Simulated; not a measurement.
One-dimensional Rh body, 11 atoms a period

Computed with PBE (plane waves to 420 eV, PAW). Mesh 1×1×8. Collinear spin, started with parallel moments, which vanish. Isolated but for its images some 11 Å away. A hypothetical model. Symmetry and one short period hold its shape; lower forms weren't sought. Pairing along the axis, which can open a gap, is among the distortions not tried. Buckling under compression is shut out by symmetry and the short period.

```
Item                                                           Result
-----------------------------------------------  --------------------
period along the axis (11 atoms)                              8.648 Å
largest distance between nuclei across the axis                2.74 Å
PBE gap                                          none (under 0.01 eV)
work function (PBE)                                           4.40 eV
axial stiffness dF/dε                                           57 nN
```

```xyz
11
Lattice="14.0000 0.0000 0.0000 0.0000 14.0000 0.0000 0.0000 0.0000 8.6480" Properties=species:S:1:pos:R:3 pbc="T T T"
Rh     8.3541     7.0000     0.0000
Rh     6.0686     8.0452     0.7863
Rh     6.7746     5.6324     1.5725
Rh     8.1347     7.7475     2.3585
Rh     5.6462     7.3879     3.1446
Rh     7.5473     5.7435     3.9308
Rh     7.5473     8.2565     4.7172
Rh     5.6462     6.6121     5.5034
Rh     8.1347     6.2525     6.2895
Rh     6.7746     8.3676     7.0755
Rh     6.0686     5.9548     7.8617
```
